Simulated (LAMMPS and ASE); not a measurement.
Interatomic potentials scored against PBE on 6 thermal frames of Ni4P melt or glass, 40 atoms, from CHGNet MD at 1040 K and 0 GPa (started from the melt; by its diffusion the run was neither plainly solid nor liquid).

Reference: DFT, PBE, plane waves, the unnamed code's default PAW set, run with the unnamed code without spin polarization (no magnetic moments on Ni) and at one k-point, whose own sampling error enters the misses (most for metals); rms force 1.05 eV/Å, static pressure 2.7 GPa, which carries the basis error of a finite cutoff. Potentials ran in LAMMPS and ASE. The frames were drawn by CHGNet 0.3.0, which favours it. The MPtrj networks were trained on PBE and PBE+U, and their training set holds relaxations of crystals, many of these compositions among them. Potentials trained on another functional, or fitted to measurement, also carry the gap between that and the reference.

- CHGNet r2SCAN: CHGNet transfer-learned on r2SCAN data
- CHGNet 0.3.0: CHGNet 0.3.0, trained on MPtrj (PBE and PBE+U)
- SevenNet-0: SevenNet-0, trained on MPtrj
- SevenNet-l3i5: SevenNet-l3i5, trained on MPtrj

```tsv
potential	force RMSE (eV/Å)	RMSE over rms force	force correlation	relative energy RMSE (meV/atom)	static pressure miss (GPa)
SevenNet-l3i5	0.15	0.14	0.99	3.0	-2.4
CHGNet 0.3.0	0.19	0.18	0.98	6.6	-3.4
SevenNet-0	0.20	0.19	0.98	5.6	-2.4
CHGNet r2SCAN	0.49	0.47	0.97	5.9	-8.4
```
